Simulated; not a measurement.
The parent structure is CsBH₄ (space group F-43m, No. 216; a = 7.225 Å; a cell from a computed database, its experimental status unchecked).

Method: PBEsol (PAW; 420 eV plane waves; no SOC).

Base values:

- Pressure = 0.00 GPa

Modification: the cell is scaled by 0.9707 in all directions, atoms relaxed at fixed cell.

Problem. How does this affect the largest internal atomic displacement?

Solution. The largest internal atomic displacement amounts to 0.033 Å.

Problem. What happens to the energy relative to the base?

Solution. The energy grows by 5.3 meV/atom.

Problem. Predict the new pressure.

Solution. The pressure goes from zero to 1.39 GPa.

The cells carry an imposed strain or load. No phonon test of stability was made.
